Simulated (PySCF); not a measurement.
PySCF 2.14.0, TPSSH/def2-svp, df: Al(Me)2(OH2) ([CH3][Al+]([CH3])<-[OH2]), charge +1, multiplicity 1, 12 atoms. The geometry is a generated start, not checked to be a minimum at this level.

```yaml
task: energy
method: tpssh
basis: def2-svp
two_electron_scheme: density fitting
mol.max_memory: 3000 MB
mf.max_cycle: 100
mf.conv_tol: 1e-09 (default)
mf.grids.level: 3 (default)
basis_functions: 100
grid_points: 139968
```

```xyz
12

Al     0.1970    -0.1508     0.1420
C      1.8065     0.0583    -0.9658
H      2.4521    -0.8236    -0.8959
H      2.4169     0.9121    -0.6431
H      1.5737     0.2079    -2.0273
C     -0.9354    -0.7464     1.6355
H     -1.6261    -1.5469     1.3347
H     -1.5431     0.0661     2.0513
H     -0.3369    -1.1504     2.4573
O     -1.0748     0.8646    -0.8394
H     -0.9435     1.2906    -1.6981
H     -1.9864     1.0186    -0.5509
```

Charge 1 and multiplicity 1 are set for this test and not shown to be the ground state.

With the defaults (mf.diis = true, mf.DIIS = CDIIS, mf.diis_damp = 0, mf.level_shift = 0, mf.damp = 0, mf.diis_start_cycle = 1, mf.init_guess = minao, mf.diis_space = 8) it converges in 11 Fock builds. One run each on 2 threads, 1 BLAS thread, with these changes:
- mf.diis = false, mf.damp = 0.7, mf.diis_start_cycle = 999
- mf.init_guess = sap
- mf.damp = 0.3, mf.diis_start_cycle = 4
- mf.diis = false
- mf.diis_damp = 0.3
- mf.level_shift = 0.3 Hartree
- mf.level_shift = 1 Hartree
- mf.DIIS = EDIIS
- mf.diis_space = 20

**Question.** Which runs fail or end elsewhere than the default run?

**Answer.** No convergence: mf.diis = false (the run ends without SCF convergence in 100 cycles). The rest reach the solution of the defaults.

```json
[
 {"setting": "the defaults", "Fock builds": "11", "end": "same solution"},
 {"setting": "mf.diis_damp = 0.3", "Fock builds": "11", "end": "same solution"},
 {"setting": "mf.diis_space = 20", "Fock builds": "11", "end": "same solution"},
 {"setting": "mf.init_guess = sap", "Fock builds": "12", "end": "same solution"},
 {"setting": "mf.damp = 0.3, mf.diis_start_cycle = 4", "Fock builds": "13", "end": "same solution"},
 {"setting": "mf.level_shift = 0.3 Hartree", "Fock builds": "15", "end": "same solution"},
 {"setting": "mf.diis = false, mf.damp = 0.7, mf.diis_start_cycle = 999", "Fock builds": "27", "end": "same solution"},
 {"setting": "mf.level_shift = 1 Hartree", "Fock builds": "32", "end": "same solution"},
 {"setting": "mf.DIIS = EDIIS", "Fock builds": "92", "end": "same solution"},
 {"setting": "mf.diis = false", "Fock builds": "101", "end": "no convergence"}
]
```
